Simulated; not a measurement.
Cs: energy against volume

Cs (bcc, Im-3m, 116.943 Å³/atom at rest, cube axes along x, y and z) under an equal strain ε along all three axes. PBE in a plane-wave DFT program (PAW, default set), 420 eV, 15×15×15 Γ-centred mesh, Fermi-Dirac smearing 0.10 eV; ions are relaxed within the symmetry of each cell.

Here V stands for volume and E for E less E0.

| volume (Å³/atom) | E less E0 (meV/atom) | pressure (GPa) |
|---|---|---|
| 110.065 | 2.53 | 0.13 |
| 111.759 | 1.37 | 0.09 |
| 113.469 | 0.57 | 0.06 |
| 115.197 | 0.12 | 0.03 |
| 116.943 | 0.00 | 0.00 |
| 118.706 | 0.20 | -0.03 |
| 120.486 | 0.71 | -0.06 |
| 122.284 | 1.52 | -0.08 |
| 124.100 | 2.61 | -0.10 |
| 127.786 | ? | ? |

### Question
Fit E against V with the third-order Birch-Murnaghan form, a cubic in V^(-2/3), and predict the withheld value at V = 127.786.

### Answer
With u = V^(-2/3) - 0.0418, the rows have u = 0.0017412, 0.0013001, 0.0008660, 0.0004382, 0.0000168, -0.0003983, -0.0008071, -0.0012099, -0.0016068. Least squares gives E = 0.001 - 134.6·u + 919392·u² - 4650402·u³. Residuals (row less fit): 0.001, 0.000, -0.001, 0.002, 0.001, -0.001, -0.001, 0.002, 0.000; standard error 0.002 (degrees of freedom: 5). Its minimum lies at u = 0.0000732, so V0 = (0.0418732)^(-3/2) = 116.7. There d²E/du² = 1837000 and d³E/du³ = -2.790e7, so B0 = (4/9) × 116.7^(-7/3) × 1837000 × 0.160218 = 1.96 GPa (the last factor turns the table's units into GPa). At the withheld row, u = -0.0023835, so E = 0.001 - 134.6 × (-0.0023835) + 919392 × (-0.0023835)² - 4650402 × (-0.0023835)³ = 5.608 meV/atom. The calculation gives 5.62 meV/atom, 0.012 meV/atom above the prediction (0.2 % of the range of E in the table). The row lies outside the fitted rows, so this is an extrapolation. The fitted rows scatter only by rounding.

In a metal these values are sensitive to mesh and smearing; energies are taken to zero smearing, stresses follow the free energy. Other structures, which can take over under pressure, weren't tried. Rows are the converged runs of the series near zero and its far end; series whose fitted rows scatter by over a few per cent of the range, as at a crossing or softening among them, aren't shown in this form.
